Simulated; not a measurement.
Input:

```xyz
10
Lattice="-0.0737 5.1542 5.1542 5.1542 -0.0737 5.1542 5.0805 5.0805 0.0000" Properties=species:S:1:pos:R:3 pbc="T T T"
Rb     7.6208     7.6208     7.7287
Rb     2.5403     2.5403     2.5797
In     0.0000     0.0000     0.0000
Ag     5.0805     5.0805     5.1542
Cl     2.4466     5.1390     5.1542
Cl     7.7144     5.0220     5.1542
Cl     5.1390     2.4466     5.1542
Cl     5.0220     7.7144     5.1542
Cl     5.0805     5.0805     2.5222
Cl     5.0805     5.0805     7.7862
```

No spin polarisation.

Calculations: Kohn–Sham DFT with the PBEsol functional, run with PAW and 420 eV plane waves, no spin-orbit coupling. Settings: 6×6×6 k-points, 0.05 eV Fermi–Dirac smearing.

Q: Predict the stress and space group.

A: 
- Stress (xx, yy, zz, yz, xz, xy; compression positive): (0.02, 0.02, -0.01, 0.00, 0.00, 0.26) GPa
- Space group: Immm (No. 71)

The cells carry an imposed strain or load. No phonon test of stability was made. The cell was made from Rb$_{2}$InAgCl$_{6}$ (space group Fm-3m, No. 225; a cell from a computed database, its experimental status unchecked) by this change: tensor shear ε_xy = −1.43 %.
